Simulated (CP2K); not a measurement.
**Worked example: self-consistent single point of CsI (P1, 2 atoms in the cell) in CP2K**

Level of theory: PBE, GPW, DZVP-MOLOPT-SR-GTH basis, GTH-PBE potentials (GTH_POTENTIALS) in CP2K.

Input:

```
&GLOBAL
  PROJECT calc
  RUN_TYPE ENERGY_FORCE
  PRINT_LEVEL LOW
&END GLOBAL
&FORCE_EVAL
  METHOD Quickstep
  STRESS_TENSOR ANALYTICAL
  &DFT
    BASIS_SET_FILE_NAME BASIS_MOLOPT
    POTENTIAL_FILE_NAME GTH_POTENTIALS
    &QS
      METHOD GPW
      EPS_DEFAULT 1E-10
    &END QS
    &MGRID
      CUTOFF 500
      REL_CUTOFF 50
      NGRIDS 5
    &END MGRID
    &SCF
      SCF_GUESS ATOMIC
      EPS_SCF 1E-6
      MAX_SCF 100
      ADDED_MOS 4
      &DIAGONALIZATION
        ALGORITHM STANDARD
      &END DIAGONALIZATION
      &MIXING
        METHOD BROYDEN_MIXING
        ALPHA 0.3
        NBUFFER 8
        BETA 1
      &END MIXING
      &SMEAR ON
        METHOD FERMI_DIRAC
        ELECTRONIC_TEMPERATURE [K] 580.23
      &END SMEAR
    &END SCF
    &KPOINTS
      SCHEME MONKHORST-PACK 5 5 5
    &END KPOINTS
    &XC
      &XC_FUNCTIONAL PBE
      &END XC_FUNCTIONAL
    &END XC
    &PRINT
      &MO
        EIGENVALUES T
        OCCUPATION_NUMBERS T
        NDIGITS 8
        FILENAME mo
        &EACH
          QS_SCF 0
        &END EACH
        ADD_LAST NUMERIC
      &END MO
      &MULLIKEN OFF
      &END MULLIKEN
    &END PRINT
  &END DFT
  &SUBSYS
    &CELL
      A 4.66521000 0.00000000 0.00000000
      B 0.00000000 4.66521000 0.00000000
      C 0.00000000 0.00000000 4.66521000
      PERIODIC XYZ
    &END CELL
    &COORD
      SCALED
      Cs      -0.00216800    -0.00367300    -0.00029800
      I        0.50216800     0.50367300     0.50029800
    &END COORD
    &KIND Cs
      BASIS_SET DZVP-MOLOPT-SR-GTH
      POTENTIAL GTH-PBE-q9
    &END KIND
    &KIND I
      BASIS_SET DZVP-MOLOPT-SR-GTH
      POTENTIAL GTH-PBE-q7
    &END KIND
  &END SUBSYS
  &PRINT
    &FORCES ON
    &END FORCES
    &STRESS_TENSOR ON
    &END STRESS_TENSOR
  &END PRINT
&END FORCE_EVAL
```

Output (repeated stretches shortened):

```
 GLOBAL| Method name                                                        CP2K
 GLOBAL| Project name                                                       calc
 GLOBAL| Run type                                                   ENERGY_FORCE

 TOTAL NUMBERS AND MAXIMUM NUMBERS

  Total number of            - Atomic kinds:                                   2
                             - Atoms:                                          2
                             - Shell sets:                                     2
                             - Shells:                                        11
                             - Primitive Cartesian functions:                 11
                             - Cartesian basis functions:                     29
                             - Spherical basis functions:                     27

  Maximum angular momentum of- Orbital basis functions:                        2
                             - Local part of the GTH pseudopotential:          2
                             - Non-local part of the GTH pseudopotential:      4

 SCF PARAMETERS         Density guess:                                    ATOMIC
                        max_scf:                                             100
                        max_diis:                                              4
                        eps_scf:                                        1.00E-06
                        eps_diis:                                       1.00E-01
                        eps_eigval:                                     1.00E-05
                        level_shift [a.u.]:                             0.000000
                        added MOs                                         4    0
                        Mixing method:                            BROYDEN_MIXING
                                                charge density mixing in g-space
                        Smear method:                                FERMI_DIRAC
                        Electronic temperature [K]:                        580.2
                        Electronic temperature [a.u.]:                  1.84E-03
                        Accuracy threshold:                             1.00E-10
                        No outer SCF

 Extrapolation method: initial_guess

 Number of electrons:                                                         16
 Number of occupied orbitals:                                                  8
 Number of molecular orbitals:                                                12

 Number of orbital functions:                                                 27
 Number of independent orbital functions:                                     27

 SCF WAVEFUNCTION OPTIMIZATION

  Step     Update method      Time    Convergence         Total energy    Change
     1 NoMix/Diag. 0.30E+00      -     0.68861544       -31.7495192559 -3.17E+01
     2 Broy./Diag. 0.30E+00      -     0.01995968       -31.5911306742  1.58E-01
     3 Broy./Diag. 0.30E+00      -     0.07755218       -31.6634189844 -7.23E-02
     4 Broy./Diag. 0.30E+00      -     0.01805281       -31.7461825353 -8.28E-02
     5 Broy./Diag. 0.30E+00      -     0.01016310       -31.7320887046  1.41E-02
     6 Broy./Diag. 0.30E+00      -     0.00293556       -31.7224510329  9.64E-03
     7 Broy./Diag. 0.30E+00      -     0.00049595       -31.7200299867  2.42E-03
     8 Broy./Diag. 0.30E+00      -     0.00040916       -31.7189919709  1.04E-03
     9 Broy./Diag. 0.30E+00      -     0.00003871       -31.7187971459  1.95E-04
    10 Broy./Diag. 0.30E+00      -     0.00005800       -31.7187798874  1.73E-05
    11 Broy./Diag. 0.30E+00      -     0.00000136       -31.7187722314  7.66E-06
    12 Broy./Diag. 0.30E+00      -     0.00000266       -31.7187661077  6.12E-06
    13 Broy./Diag. 0.30E+00      -     0.00000014       -31.7187645728  1.53E-06

  *** SCF run converged in    13 steps ***

  Electronic density on regular grids:        -16.0000000000       -0.0000000000
  Core density on regular grids:               15.9999999971       -0.0000000029
  Total charge density on r-space grids:       -0.0000000029
  Total charge density g-space grids:          -0.0000000029

  Overlap energy of the core charge distribution:               0.00000000000000
  Self energy of the core charge distribution:                -66.99751304629606
  Core Hamiltonian energy:                                     13.19977577860502
  Hartree energy:                                              27.57524618324912
  Exchange-correlation energy:                                 -5.49627348838529
  Electronic entropic energy:                                  -0.00000000000016
  Fermi energy:                                                 0.15075697928516

  Total energy:                                               -31.71876457282738
  Total energy (extrapolated to T->0):                        -31.71876457282729

 ENERGY| Total FORCE_EVAL ( QS ) energy [hartree]            -31.718763204325047

 FORCES| Atomic forces [hartree/bohr]
 FORCES|   Atom     x               y               z               |f|
 FORCES|      1  2.21757762E-04  3.73158866E-04  3.26380148E-05   4.35303669E-04
 FORCES|      2 -2.23261114E-04 -3.77585898E-04 -3.10172475E-05   4.39748457E-04
 FORCES| Sum    -1.50335286E-06 -4.42703148E-06  1.62076725E-06
 FORCES| Total atomic force                                       4.94828900E-06

 STRESS| Analytical stress tensor [bar]
 STRESS|                        x                   y                   z
 STRESS|      x        8.45815439429E+02   3.94736202639E+01   3.17362169976E+00
 STRESS|      y        3.94736202639E+01   8.39482474137E+02   5.41712717986E+00
 STRESS|      z        3.17362169976E+00   5.41712717986E+00   8.48968963948E+02
 STRESS| 1/3 Trace                                             8.44755625838E+02
```

The run converged in 13 iterations.

The starting cell comes from a database of computed structures (which also holds hypothetical and non-ambient phases and stackings), without a prior relaxation at this level. Its atoms were displaced at random from the sites of space group no. 221. Values carry the incompleteness of an atom-centred basis.
